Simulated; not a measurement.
Start from BaZrO3 in the cubic perovskite structure (space group Pm-3m, No. 221; a = 4.227 Å). Axes: x, y, z lie along the cube axes.

All numbers come from an electronic-structure code, PBE, PAW, cutoff 420 eV, no spin-orbit coupling.

Before the change:

| Quantity | Value |
|---|---|
| Band gap | 3.18 eV |
| Smallest direct gap | 3.40 eV |

The change: compressive biaxial strain of 2.40 % in the plane normal to [001], as in epitaxy on a mismatched substrate; the out-of-plane cell vector and the atoms relax.

What happens to the band gap and smallest direct gap?

The band gap drops by 0.02 eV (3.18 eV → 3.16 eV); the smallest direct gap drops by 0.04 eV, from 3.40 eV to 3.36 eV.

Gaps are read on the SCF mesh and a high-symmetry path. Whether these cells are dynamically stable was not tested.
